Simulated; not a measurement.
Structures of equal composition on the (111) surface of germanium: Si on one of 4 surface atoms, no caps; Si on one of 4 atoms of the third shell, no caps; Si on one of 4 atoms under the surface, no caps. The slabs share one bottom face, and each structure is named by its start. These are constructed structures in small cells; real faces may alloy, dewet or reconstruct in larger ones, and not all known structures of the face are among them. Slabs of about 15 Å with all that they carry, Fermi-Dirac smearing of 0.025 eV. Bottom of the slabs: built like the top, H on every dangling bond, free. Relaxed from the named starts with such symmetry as they have, on meshes of like density; energies extrapolated to zero smearing; no spin-orbit coupling, no U. Spin-polarised runs, if any, are marked in brackets, and their order is one that fits the cell; the others ran without spin. Where a second, spin-polarised start was run, the lower counts.

The numbers are results of PBE (plane waves to 420 eV, PAW), not measurements.

Question: Order them by energy per 1x1 cell (lowest first) at the level PBE.

Answer: Si on one of 4 atoms under the surface, no caps (0.000 eV (like top atoms buckled by 0.9 Å), no gap over 0.04 eV on the mesh), Si on one of 4 atoms of the third shell, no caps (0.014 eV (like top atoms buckled by 0.9 Å), no gap over 0.04 eV on the mesh), Si on one of 4 surface atoms, no caps (0.084 eV, no gap over 0.04 eV on the mesh; symmetry kept the three Ge atoms of the top layer alike here, so a buckling that tells them apart may lie lower, and the difference isn't due to the site of Si alone)
